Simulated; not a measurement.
Consider this model of amorphous germanium selenide (Ge54Se54).

```
GeSe
1.0
   14.58582     0.15085    -0.12052
    0.15085    13.64474     0.10317
   -0.12052     0.10317    14.94649
Ge Se
54 54
Direct
  0.49405   0.46781   0.29455
  0.97893   0.85588   0.50797
  0.76758   0.41835   0.77339
  0.22792   0.50748   0.92439
  0.44880   0.99091   0.48376
  0.15022   0.59810   0.66956
  0.13125   0.89200   0.58869
  0.82780   0.88075   0.00814
  0.55287   0.26190   0.33667
  0.37509   0.64444   0.42555
  0.89104   0.88399   0.71998
  0.66403   0.77796   0.60404
  0.10111   0.13846   0.05423
  0.51146   0.48483   0.09003
  0.17151   0.93472   0.79637
  0.57173   0.32976   0.78179
  0.60338   0.74444   0.09063
  0.83821   0.24566   0.75544
  0.69317   0.02920   0.24848
  0.54121   0.98339   0.05542
  0.06263   0.27390   0.78283
  0.16888   0.84983   0.05501
  0.33711   0.75086   0.20781
  0.98571   0.52829   0.63266
  0.02155   0.02378   0.93229
  0.73786   0.43857   0.94667
  0.64217   0.26917   0.93579
  0.37190   0.75759   0.68725
  0.77471   0.40925   0.38014
  0.10562   0.30429   0.52940
  0.47197   0.21733   0.91273
  0.84364   0.82261   0.19265
  0.40662   0.36673   0.99438
  0.85146   0.96638   0.45145
  0.92500   0.55204   0.46936
  0.48627   0.08345   0.19524
  0.69087   0.13968   0.09554
  0.71253   0.65348   0.35244
  0.28194   0.41021   0.37982
  0.92330   0.18282   0.03679
  0.41573   0.62847   0.89257
  0.37758   0.86969   0.88199
  0.99164   0.68348   0.09836
  0.86617   0.49181   0.12204
  0.55597   0.06857   0.36118
  0.68704   0.01811   0.58483
  0.20375   0.42350   0.16120
  0.89868   0.67056   0.33085
  0.85369   0.60118   0.91132
  0.11134   0.63414   0.43042
  0.25176   0.08298   0.52684
  0.19421   0.16238   0.32504
  0.24783   0.02369   0.23423
  0.28199   0.37290   0.68191
  0.49732   0.82545   0.55623
  0.85759   0.01636   0.29520
  0.19633   0.46981   0.55091
  0.81853   0.24666   0.14360
  0.48229   0.04120   0.90948
  0.15057   0.43845   0.78609
  0.43926   0.22921   0.75008
  0.00352   0.54504   0.98983
  0.02403   0.78766   0.36152
  0.11300   0.27919   0.23041
  0.97683   0.34375   0.64114
  0.04610   0.05453   0.77054
  0.59856   0.54960   0.96051
  0.44798   0.83606   0.07799
  0.20125   0.20816   0.65035
  0.42930   0.46167   0.45515
  0.88577   0.74656   0.59517
  0.71428   0.25179   0.38903
  0.23617   0.60914   0.31892
  0.85292   0.56423   0.73241
  0.10132   0.98577   0.15751
  0.09855   0.09498   0.43843
  0.23409   0.97617   0.94498
  0.35938   0.37275   0.22308
  0.50796   0.73555   0.80002
  0.82893   0.78418   0.86133
  0.55608   0.11818   0.55742
  0.33783   0.09636   0.11775
  0.72151   0.50545   0.24999
  0.69686   0.89457   0.46493
  0.38626   0.46123   0.84553
  0.63571   0.43195   0.66939
  0.92187   0.30133   0.90409
  0.93651   0.39073   0.39369
  0.83372   0.09209   0.56547
  0.02667   0.84658   0.96074
  0.74604   0.53748   0.49119
  0.32068   0.94249   0.72151
  0.65290   0.87470   0.97709
  0.27133   0.71097   0.84620
  0.31635   0.89447   0.32003
  0.99039   0.56347   0.23325
  0.32469   0.20833   0.41442
  0.84782   0.05313   0.94012
  0.07890   0.80477   0.73435
  0.67789   0.84574   0.22836
  0.24017   0.33936   0.00876
  0.56084   0.24141   0.15954
  0.81111   0.66995   0.08381
  0.69401   0.91574   0.71626
  0.68591   0.17653   0.79905
  0.47683   0.66712   0.28699
  0.38445   0.60466   0.05315
  0.20494   0.73584   0.53729
```

These are PBE, scalar-relativistic without spin-orbit coupling, PAW (unnamed code default set, large-core Se) (plane waves to 420 eV) values and carry that method's errors. Neutral PBE cell, which sets pressure and energy (the geometry was relaxed at the zone centre alone): sampling: a 2×2×2 Γ-centred mesh; Fermi-Dirac width 0.05 eV; no spin polarisation.

The cell was made by melting and quenching with the CHGNet potential and then relaxed with DFT. The hot cell started wider than the set density and was brought back towards it in steps. It is the lowest in DFT energy of 8 quenches. It is a model cell: composition and starting density were chosen by hand, and all elements were melted together. No dispersion term was used. Its density started from a set value of 4.57 and ended at 4.57 g/cm³. Cooling (nominally 60 K/ps over its main leg) ran many orders faster than in experiment, which tends to leave more defects and strain. A cell of this size samples the disorder only roughly. The volume was held where the preparation left it and the shape relaxed.

**Question.** Give the pressure, the energy against reference phases and the spacing of the highest filled and lowest empty levels.

**Answer.** 
| Item | Result |
|---|---|
| Pressure on a 2×2×2 Γ-centred mesh | 0.69 GPa |
| Largest force and stress component on that mesh (the relaxation ran on the zone centre alone) | 0.10 eV/Å and 0.8 GPa |
| Energy relative to GeSe (Pnma) (lowest mix at this level among the phases computed, not always the ambient ones) | 0.116 eV/atom |
| Gap on a 2×2×2 Γ-centred mesh (PBE) | 0.51 eV |
| Gap at the zone centre (PBE) | 0.62 eV |
| Distance between the nearest levels spread over more than a fifth of the atoms or a third of the atoms of their main element (six at least) (PBE, zone centre) | 0.62 eV |

**Question.** At PBE and the zone centre, how localised are the states just below and above the Fermi level (participation number: the atoms over which a state spreads)?

**Answer.** The highest filled state is spread over 36.0 atoms' worth, largest on Se61, with weights by element (charge in smoothed Voronoi cells) Ge 0.51, Se 0.49. The lowest empty state is spread over 29.2 atoms' worth, largest on Ge32, with weights by element (charge in smoothed Voronoi cells) Ge 0.60, Se 0.40.

Neighbours within Ge-Ge 2.84 Å, Ge-Se 2.94 Å, Se-Se 2.76 Å count as bonded.
